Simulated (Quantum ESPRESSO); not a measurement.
A user runs Quantum ESPRESSO on a (110) slab of W (cut from a parent of space group no. 229; 10 atoms in the cell) and asks whether the run is sound. The aim is a self-consistent single point with DFT, PBE, plane waves, GBRV 1.5 ultrasoft (PBE) pseudopotentials.

Cell that was meant: a = 3.1386 Å, b = 4.4387 Å, c = 20.9670 Å, α = 90.00°, β = 90.00°, γ = 90.00°.

Part of the input:

```fortran
  occupations = 'smearing'
  smearing = 'marzari-vanderbilt'
  degauss = 0.019992
  nbnd = 70
/
&ELECTRONS
  conv_thr = 1.0d-10
```

The program printed (abridged):

```
     Found identity + ( -0.5000  0.5000  0.0000) symmetry
     This is a supercell, fractional translations are disabled
   [... lines left out ...]
        k(    2) = (   0.0000000   0.1010152   0.0000000), wk =   0.0634921
        k(    3) = (   0.0000000   0.2020305   0.0000000), wk =   0.0634921
   [... 17 lines left out ...]

     Dense  grid:   190515 G-vectors     FFT dimensions: (  36,  48, 225)

     Smooth grid:    67341 G-vectors     FFT dimensions: (  24,  36, 160)

     Initial potential from superposition of free atoms

     starting charge     138.9966, renormalised to     140.0000

     negative rho (up, down):  6.239E-01 0.000E+00
     Self-consistent Calculation

     iteration #  1     ecut=    40.00 Ry     beta= 0.50

     Threshold (ethr) on eigenvalues was too large:
     Diagonalizing with lowered threshold

     negative rho (up, down):  6.319E-01 0.000E+00

     total energy              =   -1590.30137002 Ry
     estimated scf accuracy    <       1.43945930 Ry

     iteration #  2     ecut=    40.00 Ry     beta= 0.50

     negative rho (up, down):  6.324E-01 0.000E+00

     total energy              =   -1583.64142886 Ry
     estimated scf accuracy    <     220.94764365 Ry

     iteration #  3     ecut=    40.00 Ry     beta= 0.50

     negative rho (up, down):  6.362E-01 0.000E+00

     total energy              =   -1590.71133108 Ry
     estimated scf accuracy    <       2.19044650 Ry

   [... 62 blocks of this kind left out ...]

     iteration # 66     ecut=    40.00 Ry     beta= 0.50

     negative rho (up, down):  6.495E-01 0.000E+00

     total energy              =   -1590.90109483 Ry
     estimated scf accuracy    <          1.3E-10 Ry

     iteration # 67     ecut=    40.00 Ry     beta= 0.50

     negative rho (up, down):  6.495E-01 0.000E+00
     End of self-consistent calculation

     the Fermi energy is    12.3503 ev

!    total energy              =   -1590.90109483 Ry
     estimated scf accuracy    <          7.0E-11 Ry
     smearing contrib. (-TS)   =       0.00000000 Ry
     internal energy E=F+TS    =   -1590.90109483 Ry

     convergence has been achieved in  67 iterations

     negative rho (up, down):  6.495E-01 0.000E+00

     Forces acting on atoms (cartesian axes, Ry/au):

     atom    1 type  1   force =     0.00000000    0.00000000    0.00833593
     atom    2 type  1   force =    -0.00000000   -0.00000000    0.00833592
     atom    3 type  1   force =     0.00000000   -0.00000001   -0.02534256
     atom    4 type  1   force =     0.00000000    0.00000001   -0.02534262
   [... lines left out ...]
     Total force =     0.053357     Total SCF correction =     0.000071
   [... lines left out ...]

     negative rho (up, down):  6.495E-01 0.000E+00
          total   stress  (Ry/bohr**3)                   (kbar)     P=       -7.42
  -0.00005762   0.00000000   0.00000000           -8.48        0.00        0.00
   0.00000000  -0.00003056   0.00000000            0.00       -4.50        0.00
   0.00000000   0.00000000  -0.00006308            0.00        0.00       -9.28

   JOB DONE.
```

**Question.** Can these results be used? Check the input.

**Answer.** The run is not sound. The fault is too few bands. Each band holds two electrons without spin (one with spinors), and smearing needs some empty bands above the Fermi level. To fix it, raise the band count or leave it to the default. The run converged in 67 iterations without an error; against the sound input the free energy goes up by 58.5 meV/atom and the largest force goes from 0.616 to 0.652 eV/Å.

An input that runs soundly differs in these lines (not the only fix; some lines may just follow from the change or write a value another way):
```diff
-  nbnd = 70
```

With that input, the run converged in 19 iterations: free energy E − TS -21645.8972 eV; Fermi level (on the code's own zero) 10.15 eV; pressure averaged over the cell with its vacuum -1.61 GPa; largest force (vector length) 0.616 eV/Å (DFT, PBE, plane waves, GBRV 1.5 ultrasoft (PBE) pseudopotentials).

On the sound input: the starting cell comes from a database of computed structures (which also holds hypothetical and non-ambient phases and stackings), without a prior relaxation at this level. The slab is cut from that crystal, and its faces are unrelaxed. Its lattice was rescaled in the plane by a random factor within 2.5 % of one. Spin polarisation is off.
